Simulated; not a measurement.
Abridged output:

```
Relaxation: its limit of steps is 50 (relax.max_steps)
Pseudopotential: Ti, paw, valence charge 12
Pseudopotential: S, paw, valence charge 6
Crystal: 3 atoms, lattice volume = 57.809 Å³
Basis set: ecut = 500 eV, 1473 PW (Γ), exchange–correlation on 100×100×180 points (64 copies of the dense FFT grid, shifted against one another)
Bands: 16, of which v1, the nominal top of the filled ones, is band 12 counted from 1 (11 counted from 0)
Symmetry: 12 space group operations
k-points: 213 of 2048
Functional: x = r2scan, c = r2scan + rvv10(b = 11.95, C = 0.0093); τ floored in thin density (d = 2e-4 eV/Å³)
SCF iter   1: F=—  HF=-4318.696349 eV  |F-HF|=—  |Δ(HF+E_count)|=         —  Δρ=2.15e-2  dr2=4.79e-1  dr2_τ=4.34e-2  ethr=1.77e-3  ⟨swp⟩=5.1  Hψ=18895  notcnv=0
SCF iter   2: F=—  HF=-4319.081434 eV  |F-HF|=—  |Δ(HF+E_count)|=   3.85e-1  Δρ=5.71e-2  dr2=3.85e0  dr2_τ=1.33e-1  ethr=1.77e-3  ⟨swp⟩=3.0  Hψ=8927  notcnv=0  recentre
SCF 1 converged in 10 iterations: F = -4318.680342 eV  dr2 = 5.47e-9
relax step   1: F+E_penalty+E_count = -4318.68034210 eV  Δ(F+E_penalty+E_count) = +0.000e0 eV  max|allowed force component| = 3.853e-4 eV/Å  Δτ_max = 0.0000 Å  P = +0.002 GPa  Ω = 57.809 Å³  (10 SCF iters, dr2 threshold 1.00e-7 eV, accepted)
[... steps on the carried basis left out ...]
relax step   6: F+E_penalty+E_count = -4318.66764099 eV  Δ(F+E_penalty+E_count) = +4.310e-4 eV  max|allowed force component| = 2.576e-6 eV/Å  Δτ_max = 0.0000 Å  P = +0.663 GPa  Ω = 55.897 Å³  stress off target by 7.30e-3 GPa  SCF on the basis re-selected at this cell (its energy is not comparable with the rows above)  (7 SCF iters)
SCF converged after 7 iterations
Free energy (F): -4318.667641 eV
Internal energy: -4318.665966 eV  (E = F + TS)
E sigma→0 (E₀):  -4318.666804 eV
Entropy (-TS):   -0.001675 eV (-0.558 meV/atom)
Fermi energy:    8.171524 eV
--- Forces (eV/Å), atoms counted from 1 ---
  atom   1  Ti    -0.00000000    -0.00000000     0.00000000
  atom   2  S      0.00000000    -0.00000000     0.00000258
  atom   3  S      0.00000000     0.00000000    -0.00000258
--- Stress (GPa, compression-positive) ---
       -0.001999      -0.000000      -0.000000
       -0.000000      -0.001999       0.000000
       -0.000000       0.000000       1.992704
  P = ⅓ Tr σ = 0.6629 GPa (6.629 kbar)
--- Relaxed structure (5 steps of the walk, 5 accepted, 1 SCFs on fresh bases) ---
  cell:  # Å, volume = 55.8968 Å³
    - [3.419308259023732, -2.894656376059021e-11, 3.3969494108448915e-33]
    - [-1.7096541294867975, 2.9612078156989665, 1.2433697797896222e-33]
    - [5.718770310577551e-33, 5.718770310577552e-33, 5.52052116437534]
  atoms:
    - { symbol: Ti, position: [3.114710869464184e-34, 2.338627890245401e-34, 0.0] }
    - { symbol: S, position: [0.33333333333333337, 0.6666666666666666, 0.25259882728891275] }
    - { symbol: S, position: [0.6666666666666665, 0.33333333333333337, 0.7474011727110872] }
```

Task: What was computed, and what are the main results?

Result: TiS2, 3 atoms in the cell, with r2SCAN+rVV10, spin-orbit coupling left out, from a series relaxed to a target (uniaxial stress, 2 GPa compression along z). The last SCF converged to F = -4318.667641 eV, or -1439.5559 eV per atom. The total energy compares only with runs of the same code, potentials and settings.

Load acts through the strain it causes; cell and atoms are relaxed under it. Beyond what the load breaks, stability against distortions was not tested. The final runs are not spin-polarised. The cell was made from TiS₂ in the CdI2 type structure (space group P-3m1, No. 164; layered, stacked along the Cartesian z axis) by this change: uniaxial stress, 2 GPa compression along z.

Keys are those of the program.
